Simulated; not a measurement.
LaF2 (model structure, layers of trigonal prisms as in MoS2, but stacked with metal above metal as in 2H-NbS2, P6₃/mmc, No. 194, 6 atoms in the cell), treated with PBE-D3(BJ) (plane waves, PAW).

The input as run:

Input:
```yaml
crystal:
  lattice:
    - [3.7083744747, 0.0, 0.0]
    - [-1.8541872373, 3.2115465018, 0.0]
    - [0.0, 0.0, 9.5207420935]
  atoms:
    - { symbol: La, position: [0.0, 0.0, 0.25] }
    - { symbol: La, position: [0.0, 0.0, 0.75] }
    - { symbol: F, position: [0.3333333333, 0.6666666667, 0.3907289898] }
    - { symbol: F, position: [0.6666666667, 0.3333333333, 0.6092710102] }
    - { symbol: F, position: [0.6666666667, 0.3333333333, 0.8907289898] }
    - { symbol: F, position: [0.3333333333, 0.6666666667, 0.1092710102] }
basis:
  ecutwfc: 520
  ecutrho_ratio: 4
  xc_grid: 2
kpoints:
  mp_grid: { grid: [24, 24, 6] }
hamiltonian:
  xc: pbe
  dispersion: d3bj
  pseudopotentials: { kind: paw }
scf:
  occupations: { method: fermi_dirac, width: 0.05 }
output:
  forces: true
  stress: true
  eigenvalues: true
relax:
  f_tol: 0.004
  escape_saddle: false
  max_steps: 80
  cell: { stress_tol: 0.02, fix: [volume] }
```

From the output:

```
Relaxation: its limit of steps is 80 (relax.max_steps)
Crystal: 6 atoms, lattice volume = 113.388 Å³
Basis set: ecut = 520 eV, 3035 PW (Γ), exchange–correlation on 60×60×144 points (8 copies of the dense FFT grid, shifted against one another)
Bands: 31, of which v1, the nominal top of the filled ones, is band 25 counted from 1 (24 counted from 0)
Symmetry: 24 space group operations
Space group: P63/mmc (ITA 194), of the structure as read, at distance tolerance 4.8e-5 Å
k-points: 244 of 3456
Functional: x = pbe(κ = 0.804, μ = 0.2195149727645171), c = pbe(β = 0.06672455060314922)
SCF iter   1: F=—  HF=-15743.012735 eV  |F-HF|=—  |Δ(HF+E_count)|=         —  Δρ=9.02e-3  dr2=1.33e-1
SCF iter   2: F=—  HF=-15742.990525 eV  |F-HF|=—  |Δ(HF+E_count)|=   2.22e-2  Δρ=4.52e-3  dr2=1.67e-2
  ...
SCF 1 converged in 9 iterations: F = -15742.997367 eV  dr2 = 4.22e-8
Crystal: 6 atoms, lattice volume = 113.388 Å³
Basis set: ecut = 520 eV, 3071 PW (Γ), exchange–correlation on 60×60×144 points (8 copies of the dense FFT grid, shifted against one another)
Initial density: handed on by an earlier stage of this run
SCF 2 converged in 8 iterations: F = -15742.993860 eV  dr2 = 2.25e-8
Crystal: 6 atoms, lattice volume = 113.388 Å³
Basis set: ecut = 520 eV, 3047 PW (Γ), exchange–correlation on 60×60×144 points (8 copies of the dense FFT grid, shifted against one another)
SCF 3 converged in 12 iterations: F = -15743.003854 eV  dr2 = 5.65e-13
Crystal: 6 atoms, lattice volume = 113.388 Å³
SCF 4 converged in 7 iterations: F = -15743.004992 eV  dr2 = 4.19e-8
Crystal: 6 atoms, lattice volume = 113.388 Å³
SCF iter   7: F=—  HF=-15743.004967 eV  |F-HF|=—  |Δ(HF+E_count)|=   2.05e-9  Δρ=1.22e-7  dr2=2.08e-11
SCF iter   8: F=-15743.004967 eV  HF=-15743.004967 eV  |F-HF|=5.46e-12  |Δ(HF+E_count)|=  4.18e-11  Δρ=3.36e-8  dr2=8.11e-13
SCF 5 converged in 8 iterations: F = -15743.004967 eV  dr2 = 8.11e-13
SCF converged after 8 iterations
Free energy (F): -15743.004967 eV
Internal energy: -15742.928361 eV  (E = F + TS)
E sigma→0 (E₀):  -15742.966664 eV
Fermi energy:    9.736992 eV
--- Forces (eV/Å), atoms counted from 1 ---
  atom   1  La    -0.00000000    -0.00000000     0.00000000
  atom   2  La    -0.00000000     0.00000000     0.00000000
  atom   3  F     -0.00000000    -0.00000000     0.00167200
  atom   4  F      0.00000000     0.00000000    -0.00167200
  atom   5  F      0.00000000     0.00000000     0.00167200
  atom   6  F     -0.00000000    -0.00000000    -0.00167200
--- Stress (GPa, compression-positive) ---
       -0.276770      -0.000000       0.000000
        0.000000      -0.276770       0.000000
        0.000000       0.000000      -0.286633
  P = ⅓ Tr σ = -0.2801 GPa (-2.801 kbar)
```

The cell is one volume of an energy–volume scan, off the minimum. The run is without spin polarisation. LaF2 has one electron per La left over after filling the F states, so a magnetic state could lie lower; none was tried here.

Note: the relaxation could raise the start's symmetry but not lower it, so the cell can be a saddle point.

A model structure was made by putting elements into a prototype or built by hand; it is no filed structure, need not be a known phase, and can be a saddle point held by its symmetry.
